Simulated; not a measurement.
## Several settings converged on HfAu (P4/nmm, 4 atoms in the cell)

```xyz
4
Lattice="3.4664 0.0000 0.0000 0.0000 3.4664 0.0000 0.0000 0.0000 6.2889" Properties=species:S:1:pos:R:3 pbc="T T T"
Hf     0.0000     1.7332     5.3555
Hf     1.7332     0.0000     0.9334
Au     0.0000     1.7332     2.3359
Au     1.7332     0.0000     3.9530
```

Base method: LDA (PW92), default PAW files made with PBE (plane waves).

Base settings: basis.ecutwfc = 420 eV; kpoints.mp_grid.grid = 10 10 5; hamiltonian.xc = lda; hamiltonian.pseudopotentials = {kind: paw} (the program's default PAW files); scf.occupations.method = fermi_dirac; scf.occupations.width = 0.1 eV.

Core times come from one kind of shared machine, to one figure; runs under 30 s give none.

**Zone-centre phonons against the cutoff**

In this ladder: phonons.method = dfpt.

The mesh stays at the base's, so the ladder's end is converged at best in this setting alone.

Frequencies are those of the unrelaxed cell, without the LO-TO term of polar crystals.

Only quantities that move along the ladder and can be compared are tabulated.

| basis.ecutwfc | highest zone-centre frequency (cm⁻¹) | lowest optical frequency (cm⁻¹) | core time / last (rough) |
|---|---|---|---|
| 210 eV | 161.8 | 63.0 | 0.2 |
| 295 eV | 157.1 | 92.6 | 0.3 |
| 420 eV | 156.3 | 92.3 | 0.5 |
| 630 eV | 156.2 | 92.3 | 1 |

Coarsest basis.ecutwfc that holds the highest zone-centre frequency within 1 cm⁻¹ of the last step, with all finer ones: 295 eV, at about 0.3 of the last step's time; the step before is off by 5.6 cm⁻¹.

Coarsest basis.ecutwfc that holds the lowest optical frequency within 1 cm⁻¹ of the last step, with all finer ones: 295 eV, at about 0.3 of the last step's time; the step before is off by 29 cm⁻¹.

**Zone-centre phonons against the mesh**

In this ladder: phonons.method = dfpt.

Frequencies are those of the unrelaxed cell, without the LO-TO term of polar crystals.

Only quantities that move along the ladder and can be compared are tabulated.

```csv
kpoints.mp_grid.grid,highest zone-centre frequency (cm⁻¹),core time / last (rough)
3 3 2,164.6,–
4 4 2,147.2,0.1
5 5 3,159.4,0.1
7 7 4,158.1,0.3
11 11 6,156.8,1
```

State of the highest zone-centre frequency at the end of the ladder: still drifting one way, by 2.6 cm⁻¹ over the last two steps, so the last step is no safe reference.

**The force threshold of a relaxation**

On HfAu (P4mm, 4 atoms in the cell): one atom moved by 0.15 angstrom.

In this ladder: relax = atoms.

The mesh stays at the base's, so the ladder's end is converged at best in this setting alone.

Only quantities that move along the ladder and can be compared are tabulated.

```tsv
relax.f_tol	free energy less the last step's (meV/atom)	largest force left (eV/Å)	relaxation steps	core time / last (rough)
0.2 eV/Å	0.54	0.1806	4	0.7
0.05 eV/Å	0.00	0.0092	4	0.7
0.02 eV/Å	0.00	0.0100	5	0.8
0.001 eV/Å	0.00	0.0008	6	1
```

Coarsest relax.f_tol that holds the free energy within 0.5 meV/atom of the last step, with all finer ones: 0.05 eV/Å; the step before is off by 0.54 meV/atom.

Coarsest relax.f_tol that holds the largest force left within 0.02 eV/Å of the last step, with all finer ones: 0.05 eV/Å; the step before is off by 0.18 eV/Å.

On the base run: the starting cell comes from a database of computed structures (which also holds hypothetical and non-ambient phases and stackings), without a prior relaxation at this level. Its lattice was rescaled by up to half a per cent. In the base run, with a pressure of about -5 GPa the cell is away from its equilibrium volume at this level.

Keys are those of the program.
